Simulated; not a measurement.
Effect of tensor shear ε_xy = +1.71 % on Nb

Consider Nb in the bcc (W type) structure (space group Im-3m, No. 229; a = 3.2729 Å; relaxed with 0.1 eV smearing). Axes: x, y, z lie along the cube axes.

Modification: a pure shear with ε_xy = ε_yx = 0.0171; the atoms relax in the strained cell.

Method: PBEsol, scalar-relativistic without spin-orbit coupling. Settings: 28×28×28 k-points, 0.1 eV Fermi–Dirac smearing.

```csv
quantity,base,changed,shift
space group,Im-3m (No. 229),Fmmm (No. 69),–
shortest interatomic distance,2.834 Å,2.802 Å,-0.032 Å
energy relative to the base (free energy F),0 meV/atom,+0.9 meV/atom,+0.9 meV/atom
"pressure (mean of the normal stresses, compression positive)",0.0 GPa,0.1 GPa,+0.1 GPa
band gap,zero,zero,–
"stress (xx, yy, zz, yz, xz, xy; compression positive)",–,"(0.0, 0.0, 0.2, 0.0, 0.0, -0.5) GPa",–
```

Cost of the whole job for the changed cell (relaxation, final SCF and bands): very roughly 40 core-seconds.

Stability against distortions was not tested. All final runs are without spin polarisation.
